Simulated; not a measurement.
Consider TiC in the rock salt structure (space group Fm-3m, No. 225).

```cif
data_C4Ti4
_chemical_formula_sum 'C4 Ti4'
_space_group_name_H-M_alt 'Fm-3m'
_space_group_IT_number 225
_space_group_name_Hall '-F 4 2 3'
_cell_length_a 4.33303
_cell_length_b 4.33303
_cell_length_c 4.33303
_cell_angle_alpha 90.000
_cell_angle_beta 90.000
_cell_angle_gamma 90.000
loop_
_atom_site_label
_atom_site_type_symbol
_atom_site_symmetry_multiplicity
_atom_site_Wyckoff_symbol
_atom_site_fract_x
_atom_site_fract_y
_atom_site_fract_z
_atom_site_occupancy
C1 C 4 a 0.00000 0.00000 0.00000 1
Ti1 Ti 4 b 0.50000 0.50000 0.50000 1
```
(The calculation used a cell of 2 atoms; values per cell refer to that cell.)

Computed with PBE (PAW; 420 eV plane waves; spin-orbit coupling left out).

One change was made to it. Results:

The shortest interatomic distance grows by 0.430 Å to 2.597 Å; the space group is still Fm-3m (No. 225).

### Question
What was done to the base?
A) Ti → Hf
B) C → Pb
C) C → Ge
D) C → O

### Answer
C, C → Ge. For comparison, the shortest interatomic distance in the other runs: C → O gives 2.141 Å; Ti → Hf gives 2.326 Å; C → Pb gives 2.860 Å.

Swap products start from the parent's structure and symmetry; they can be hypothetical, and stability was not tested. No Hubbard U is applied, and the spin state is the run's own (TiO without spin polarisation); real rock salt TiO is a metal with many vacant sites, which the full cell used here leaves out. No spin polarisation for TiGe, TiC, HfC and TiPb.
